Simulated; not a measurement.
Start from C (space group P6/mmm, No. 191; a cell from a computed database, its experimental status unchecked; flat graphene sheets 20 Å apart along the Cartesian z axis, with vacuum between them).

```
C
1.0
    2.45535     0.00000     0.00000
   -1.22768     2.12640     0.00000
    0.00000     0.00000    19.99657
C
2
Direct
  0.66667   0.33333   0.00000
  0.33333   0.66667   0.00000
```

Cartesian axes are those of the cell as printed.

Method: r2SCAN+rVV10, PAW, cutoff 500 eV, spin-orbit coupling left out.

Strains are applied to the cell and any free atomic positions relax; under biaxial strain the out-of-plane vector is free too, though the stress across the vacuum is too small to set it.

One change was made to it. Results:

| quantity | base | after |
|---|---|---|
| pressure (mean of the normal stresses over the whole cell, vacuum included; compression positive) | 0.0 GPa | -4.8 GPa |
| band gap | zero | zero |

Which change produced these results?
A. biaxial strain −1.35 %, plane normal [001], relaxed out of plane
B. biaxial strain +3.98 %, plane normal [001], relaxed out of plane
C. biaxial strain +0.42 %, plane normal [001], relaxed out of plane

B, biaxial strain +3.98 %, plane normal [001], relaxed out of plane. For comparison, the pressure in the other runs: biaxial strain +0.42 %, plane normal [001], relaxed out of plane gives -0.6 GPa; biaxial strain −1.35 %, plane normal [001], relaxed out of plane gives 2.1 GPa.

The mesh was chosen for an insulator and is coarse for the gapless case. Stability against distortions was not tested. This is not the structure that C has at room temperature and ambient pressure.
